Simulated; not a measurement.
The reference is AlAs in the zinc blende structure (space group F-43m, No. 216).

```xyz
2
Lattice="0.0000 2.8383 2.8383 2.8383 0.0000 2.8383 2.8383 2.8383 0.0000" Properties=species:S:1:pos:R:3 pbc="T T T"
As     4.2574     4.2574     4.2574
Al     0.0000     0.0000     0.0000
```

Cartesian axes are those of the cell as printed.

The values are results of r2SCAN, spin-orbit coupling left out, earlier PAW set, not measurements.

Before the change:

The band gap is 1.81 eV and the smallest direct gap is 2.63 eV.

One thing is altered: a pure shear with ε_yz = ε_zy = 0.0277; the atoms relax in the strained cell.

Task: What does the calculation give for the band gap and smallest direct gap after the change?

Result: The band gap falls by 0.417 eV (1.81 eV → 1.40 eV); the smallest direct gap drops by 0.368 eV to 2.27 eV.

No phonon test of stability was made.
